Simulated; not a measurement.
**O on the 1x1 (10-10) surface of wurtzite AlN (cut with top plane Al + N), one in a 1x1 cell, started at the site 'bridge Al-Al-Al-N (span 3.1 Å)'**

These are PBE (plane waves to 420 eV, PAW) values and carry that method's errors.

Set-up: 17 atoms, 8.9 Å thick at the start under the adsorbate (thin: gaps and levels are the slab's own); mesh 6x4x1; 0.01 eV smearing; dipole correction on; 8 atoms held, the rest relaxed; symmetry of the start imposed; spin-polarised, ending with about 2.0 μB a cell; orders that need a larger cell were not tried, no spin-orbit, no U, no dispersion correction. At the end it is bonded to 2 Al. In PBE this state lies 0.52 eV over the lowest of the starts that converged ('top N').

```
Item                                                                                                                            Value
--------------------------------------------------------------------------------------  ---------------------------------------------
adsorption energy against ½ O2(g)                                                                                          -14 kJ/mol
gap of the slab on its k-mesh                                                                                                 0.24 eV
highest filled level below the top vacuum level                                                                               6.99 eV
change of the step from the bottom to the top vacuum level, against the clean slab                                            1.61 eV
energy released by relaxation                                                                                                 3.16 eV
height of the binding atom over the mean of the host atoms within 0.3 Å of the top one                                        0.946 Å
magnetic moment of the cell                                                                                                   2.00 μB
nearest host atoms of the binding atom                                                         Al at 1.85 Å, N at 2.20 Å, N at 3.01 Å
largest move of a host atom                                                                                                    0.60 Å
note                                                                                    the adsorbate left its starting site by 1.3 Å
cost                                                                                                           roughly 9 core-minutes
```

A negative adsorption energy means that the adsorbate is more stable on the surface than in its reference.
